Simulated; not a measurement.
Start of a relaxation of (ZnS)6/(CdS)6 wurtzite (0001) superlattice on CdS -1.0% (ZnS held in this type, which need not be the stable form):

```
CELL_PARAMETERS angstrom
      4.15433     0.00000     0.00000
     -2.07716     3.59775     0.00000
      0.00000     0.00000    38.44008
ATOMIC_POSITIONS crystal
  Zn 0.33333 0.66667 0.00000
  S  0.33333 0.66667 0.05807
  Zn 0.66667 0.33333 0.07722
  S  0.66667 0.33333 0.13529
  Zn 0.33333 0.66667 0.15444
  S  0.33333 0.66667 0.21250
  Zn 0.66667 0.33333 0.23165
  S  0.66667 0.33333 0.28972
  Zn 0.33333 0.66667 0.30887
  S  0.33333 0.66667 0.36694
  Zn 0.66667 0.33333 0.38609
  S  0.66667 0.33333 0.44416
  Cd 0.33333 0.66667 0.46634
  S  0.33333 0.66667 0.53360
  Cd 0.66667 0.33333 0.55579
  S  0.66667 0.33333 0.62305
  Cd 0.33333 0.66667 0.64524
  S  0.33333 0.66667 0.71250
  Cd 0.66667 0.33333 0.73469
  S  0.66667 0.33333 0.80195
  Cd 0.33333 0.66667 0.82414
  S  0.33333 0.66667 0.89140
  Cd 0.66667 0.33333 0.91358
  S  0.66667 0.33333 0.98085
```

The numbers are results of PBE (plane waves to 420 eV, PAW), not measurements. Scalar-relativistic, without spin–orbit coupling. Its k-point mesh 9×9×1, Fermi–Dirac width 0.01 eV.

Held fixed: cell quantities a, b, angles; free forces relaxed under 0.02 eV/Å.

What does it relax into, and how much energy is released?

The energy falls by 0.365 eV, and the end has space group P3m1, which the start had and the run cannot lower.

```
CELL_PARAMETERS angstrom
      4.15433     0.00000     0.00000
     -2.07716     3.59775     0.00000
      0.00000     0.00000    38.78025
ATOMIC_POSITIONS crystal
  Zn 0.33333 0.66667 0.99653
  S  0.33333 0.66667 0.05747
  Zn 0.66667 0.33333 0.07429
  S  0.66667 0.33333 0.13529
  Zn 0.33333 0.66667 0.15216
  S  0.33333 0.66667 0.21315
  Zn 0.66667 0.33333 0.23000
  S  0.66667 0.33333 0.29099
  Zn 0.33333 0.66667 0.30787
  S  0.33333 0.66667 0.36885
  Zn 0.66667 0.33333 0.38557
  S  0.66667 0.33333 0.44643
  Cd 0.33333 0.66667 0.46893
  S  0.33333 0.66667 0.53504
  Cd 0.66667 0.33333 0.55779
  S  0.66667 0.33333 0.62388
  Cd 0.33333 0.66667 0.64662
  S  0.33333 0.66667 0.71272
  Cd 0.66667 0.33333 0.73547
  S  0.66667 0.33333 0.80157
  Cd 0.33333 0.66667 0.82430
  S  0.33333 0.66667 0.89039
  Cd 0.66667 0.33333 0.91322
  S  0.66667 0.33333 0.97954
```
